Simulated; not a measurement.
Consider Ta4N5 (space group I4/m, No. 87; a = 6.8237 Å, c = 4.2566 Å; a cell from a computed database, its experimental status unchecked).

The values are results of DFT with PBEsol, PAW potentials and a 420 eV plane-wave cutoff, spin-orbit coupling left out, not measurements.

Before the change:

| Item | Result |
|---|---|
| Largest site moment | zero by construction (run without spin polarisation) |
| Band gap | zero |
| Density | 13.30 g/cm³ |

Now apply this change: every Ta is replaced by Cd; the structure is relaxed again.

Tabulated Pauling electronegativity and covalent radius: Ta 1.50, 1.70 Å; Cd 1.69, 1.44 Å.

Q: What does the calculation give for the largest site moment, band gap and density after the change?

A: The largest site moment is 1.27 μB in a spin-polarised run (the run before the change allowed no moment); the band gap remains zero; the density decreases by 6.89 g/cm³ to 6.41 g/cm³.

The magnetic state is the one reached from the starting moments; the real material's order can differ, and small cells can't hold many antiferromagnetic ones. No phonon test of stability was made. As relaxed here, Cd4N5 is a hypothetical phase, not in the database extracts checked. Spin-polarised in the final run: Cd4N5; the other runs are not. An odd electron count without spin: Ta4N5. Cd4N5 changed shape or symmetry markedly on relaxing and may have left the parent's structure type.
